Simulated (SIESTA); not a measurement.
## Short convergence ladders for Ni (Fm-3m, 1 atom in the cell)

```xyz
1
Lattice="0.0000 1.7547 1.7547 1.7547 0.0000 1.7547 1.7547 1.7547 0.0000" Properties=species:S:1:pos:R:3 pbc="T T T"
Ni     0.0000     0.0000     0.0000
```
Moments meant for the start (each program seeds them in its own way; μB, in the order of the atoms Ni): 1.0.

Base method: GGA PBE, numerical atomic orbitals DZP, PseudoDojo PBE standard norm-conserving potentials (rewritten from UPF to PSML) run with SIESTA.

Base settings: XC.functional = GGA; XC.authors = PBE; potentials = PseudoDojo PBE standard; PAO.BasisSize = DZP; PAO.EnergyShift = 0.005 Ry; MeshCutoff = 350 Ry; kgrid.MonkhorstPack = 6 6 6; OccupationFunction = MP; OccupationMPOrder = 0; ElectronicTemperature = 100 meV.

Core times come from one kind of shared machine, to one figure; runs under 30 s give none.

**The cutoff of the real-space grid**

The second cell is the first with its lattice scaled by 0.98.

The mesh stays at the base's, so the ladder's end is converged at best in this setting alone.

Only quantities that move along the ladder and can be compared are tabulated.

| MeshCutoff | free energy less the last step's (meV/atom) | energy of the compressed cell less the first (meV/atom) | pressure (GPa) |
|---|---|---|---|
| 140 Ry (172 Ry used) | -63.13 | 13.59 | -4.52 |
| 210 Ry (218 Ry used) | -30.59 | 9.97 | -4.83 |
| 385 Ry (388 Ry used) | -5.13 | 7.57 | -5.83 |
| 473 Ry (606 Ry used) | -0.97 | 7.21 | -6.00 |
| 612 Ry (689 Ry used) | -0.58 | 6.82 | -5.72 |
| 840 Ry (872 Ry used) | 0.00 | 7.14 | -5.70 |

Coarsest MeshCutoff that holds the energy of the compressed cell less the first within 1 meV/atom of the last step, with all finer ones: 385 Ry (388 Ry used); the step before is off by 2.8 meV/atom.

Coarsest MeshCutoff that holds the free energy within 2 meV/atom of the last step, with all finer ones: 473 Ry (606 Ry used); the step before is off by 5.1 meV/atom.

Coarsest MeshCutoff that holds the pressure within 0.5 GPa of the last step, with all finer ones: 385 Ry (388 Ry used); the step before is off by 0.88 GPa.

The energy difference between the two cells stays within 1 meV/atom of the last step's from 385 Ry on, the total only from 473 Ry on: much of the error is common to both cells and cancels.

**The same cutoff at other requested values**

The potentials are those of the ladder above. In both ladders the cutoff used is that of the first cell, and the compressed cell can get a different grid. So requests of 700 and 840 Ry give the first cell the same grid, but energy differences of 6.72 and 7.14 meV/atom.

The second cell is the first with its lattice scaled by 0.98.

The mesh stays at the base's, so the ladder's end is converged at best in this setting alone.

Only quantities that move along the ladder and can be compared are tabulated.

| MeshCutoff | free energy less the last step's (meV/atom) | energy of the compressed cell less the first (meV/atom) | pressure (GPa) |
|---|---|---|---|
| 158 Ry (172 Ry used) | -63.13 | 13.59 | -4.52 |
| 245 Ry (269 Ry used) | -16.30 | 9.04 | -5.65 |
| 298 Ry (388 Ry used) | -5.13 | 7.57 | -5.83 |
| 525 Ry (606 Ry used) | -0.97 | 7.21 | -6.00 |
| 700 Ry (872 Ry used) | 0.00 | 6.72 | -5.70 |

Coarsest MeshCutoff that holds the energy of the compressed cell less the first within 2 meV/atom of the last step, with all finer ones: 298 Ry (388 Ry used); the step before is off by 2.3 meV/atom.

Coarsest MeshCutoff that holds the pressure within 1 GPa of the last step, with all finer ones: 245 Ry (269 Ry used); the step before is off by 1.2 GPa.

Coarsest MeshCutoff that holds the free energy within 2 meV/atom of the last step, with all finer ones: 525 Ry (606 Ry used); the step before is off by 5.1 meV/atom.

**The relaxed cell against the cutoff**

In this ladder: MD.TypeOfRun = CG; MD.Steps = 40; MD.MaxForceTol = 0.02 eV/Ang; MD.VariableCell = true; MD.MaxStressTol = 0.05 GPa.

The mesh stays at the base's, so the ladder's end is converged at best in this setting alone.

Only quantities that move along the ladder and can be compared are tabulated.

| MeshCutoff | relaxed volume (Å³/atom) | relaxation steps | core time / last (rough) |
|---|---|---|---|
| 210 Ry (220 Ry used) | 10.602 | 7 | 0.5 |
| 245 Ry (272 Ry used) | 10.604 | 11 | 0.8 |
| 350 Ry (393 Ry used) | 10.594 | 9 | 0.8 |
| 525 Ry (614 Ry used) | 10.580 | 7 | 1.0 |
| 700 Ry (885 Ry used) | 10.573 | 5 | 1 |

Coarsest MeshCutoff that holds the relaxed volume within 0.011 Å³/atom: not settled: the last two steps still differ by 0.007 Å³/atom, over half the tolerance, so the ladder does not show it.

At the lowest cutoff the cell relaxes to a volume 0.3 % larger than at the highest.

On the base run: the starting cell has typed, rounded lattice constants, without a prior relaxation at this level. Its lattice was rescaled by up to half a per cent. With one magnetic atom in the cell only a parallel order is possible. Values carry the incompleteness of an atom-centred basis. Without a gap this mesh is coarse (it stands for a supercell whose shortest vector is 15 Å).

Left out of this page: 9 runs of the series outside the window shown, repeating another row's setting, or not comparable.
